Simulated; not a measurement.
Method: PBE (plane waves to 420 eV, PAW).

Plane-averaged electrostatic potential energy along the normal, in eV from the Fermi level, for Y on the 1x1 (100) surface of rock-salt ZrN (cut with top plane N + Zr), one in a 2x1 cell, started at the site 'bridge N-Zr (span 2.3 Å)':

| z (Å) | V (eV) |
|---|---|
| 5.20 | 2.24 |
| 5.49 | 2.24 |
| 5.78 | 2.24 |
| 6.07 | 2.23 |
| 6.36 | 2.22 |
| 6.64 | 2.21 |
| 6.93 | 2.18 |
| 7.22 | 2.12 |
| 7.51 | 2.00 |
| 7.80 | 1.77 |
| 8.09 | 1.30 |
| 8.38 | 0.31 |
| 8.67 | -1.87 |
| 8.96 | -7.39 |
| 9.24 | -16.40 |
| 9.53 | -21.90 |
| 9.82 | -19.86 |
| 10.11 | -12.62 |
| 10.40 | -6.14 |
| 10.69 | -3.31 |
| 10.98 | -4.22 |
| 11.27 | -10.04 |
| 11.56 | -18.68 |
| 11.84 | -22.74 |
| 12.13 | -18.95 |
| 12.42 | -10.75 |
| 12.71 | -4.76 |
| 13.00 | -2.88 |
| 13.29 | -4.34 |
| 13.58 | -9.94 |
| 13.87 | -18.27 |
| 14.16 | -22.59 |
| 14.44 | -19.12 |
| 14.73 | -10.66 |
| 15.02 | -4.38 |
| 15.31 | -2.82 |
| 15.60 | -4.87 |
| 15.89 | -11.34 |
| 16.18 | -19.37 |
| 16.47 | -22.26 |
| 16.76 | -17.37 |
| 17.04 | -8.51 |
| 17.33 | -2.65 |
| 17.62 | -0.60 |
| 17.91 | -0.78 |
| 18.20 | -2.74 |
| 18.49 | -4.74 |
| 18.78 | -5.60 |
| 19.07 | -5.01 |
| 19.36 | -3.09 |
| 19.64 | -0.73 |
| 19.93 | 0.70 |
| 20.22 | 1.42 |
| 20.51 | 1.86 |
| 20.80 | 2.14 |
| 21.09 | 2.31 |
| 21.38 | 2.41 |
| 21.67 | 2.47 |
| 21.96 | 2.51 |
| 22.24 | 2.53 |
| 22.53 | 2.54 |
| 22.82 | 2.55 |
| 23.11 | 2.56 |

Model: 17-atom slab, 7.0 Å thick at the start under the adsorbate (thin: gaps and levels are the slab's own), 5x10x1 mesh, Fermi-Dirac 0.1 eV, dipole correction, 8 atoms held, the rest relaxed; no symmetry held; no spin, no spin-orbit, no U, no dispersion correction. At the end it sits on top of an N atom (2.31 Å away), with four Zr atoms about 3.33 Å away. In PBE it is, or lies within 0.03 eV of, the lowest of the starts that converged.

Task: The surface cell has an area of 21.11 Å². What dipole along the normal does the step between the two vacuum levels imply?

Result: the top vacuum level lies 0.32 eV above the bottom one; p = −ε₀ A ΔV (ε₀ = 0.005526 e/(V·Å)) gives -0.04 e·Å a cell.
